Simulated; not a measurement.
End structure of OH on monolayer 1H MoS2, one in a 3x3 cell, started at the site 'over Mo at depth 1.6 Å':

```yaml
crystal:
  lattice:
    - [9.55396, 0.00000, 0.00000]
    - [-4.77698, 8.27397, 0.00000]
    - [0.00000, 0.00000, 22.50000]
  atoms:
    - { symbol: Mo, position: [0.11083, 0.22149, 0.50085] }
    - { symbol: Mo, position: [0.11100, 0.55543, 0.50015] }
    - { symbol: Mo, position: [0.11048, 0.88926, 0.50024] }
    - { symbol: Mo, position: [0.44425, 0.22242, 0.49950] }
    - { symbol: Mo, position: [0.44444, 0.55556, 0.50000] }
    - { symbol: Mo, position: [0.44444, 0.88921, 0.49999] }
    - { symbol: Mo, position: [0.77781, 0.22237, 0.49980] }
    - { symbol: Mo, position: [0.77776, 0.55558, 0.49964] }
    - { symbol: Mo, position: [0.77743, 0.88878, 0.49994] }
    - { symbol: S, position: [0.21887, 0.10988, 0.56943] }
    - { symbol: S, position: [0.22274, 0.44558, 0.56976] }
    - { symbol: S, position: [0.22266, 0.77752, 0.56963] }
    - { symbol: S, position: [0.55600, 0.11118, 0.56939] }
    - { symbol: S, position: [0.55629, 0.44525, 0.56933] }
    - { symbol: S, position: [0.55542, 0.77784, 0.56945] }
    - { symbol: S, position: [0.88684, 0.11074, 0.56955] }
    - { symbol: S, position: [0.88843, 0.44442, 0.56930] }
    - { symbol: S, position: [0.88724, 0.77649, 0.56942] }
    - { symbol: S, position: [0.22133, 0.11111, 0.43046] }
    - { symbol: S, position: [0.22182, 0.44374, 0.43087] }
    - { symbol: S, position: [0.22190, 0.77787, 0.43073] }
    - { symbol: S, position: [0.55543, 0.11127, 0.43033] }
    - { symbol: S, position: [0.55521, 0.44442, 0.43024] }
    - { symbol: S, position: [0.55519, 0.77778, 0.43049] }
    - { symbol: S, position: [0.88951, 0.11123, 0.43066] }
    - { symbol: S, position: [0.88941, 0.44462, 0.43037] }
    - { symbol: S, position: [0.88912, 0.77836, 0.43039] }
    - { symbol: O, position: [0.15347, 0.10443, 0.64794] }
    - { symbol: H, position: [0.20915, 0.05742, 0.66941] }
```

Slab: 29 atoms; k 2x2x1, smearing 0.01 eV, dipole-corrected; single point; no symmetry held, on the structure that PBE left; spin-polarised, ending with about 1.0 μB a cell; orders that need a larger cell were not tried, no spin-orbit, no U, no dispersion correction. The program's check for a lower electronic state was not made. At the end it is bonded to S. In PBE it is, or lies within 0.03 eV of, the lowest of the starts that converged; the order may differ at this level.

A negative adsorption energy means that the adsorbate is more stable on the surface than in its reference.

Task: Estimate the change of the step from the bottom to the top vacuum level, against the clean slab that r2SCAN, at the PBE geometry and the start's symmetry run with an electronic-structure code returns for this input.

Result: -0.12 eV

Task: Estimate the adsorption energy against H2O(g) − ½ H2(g) at the same level that r2SCAN, at the PBE geometry and the start's symmetry returns for this input.

Result: 58.3 kcal/mol
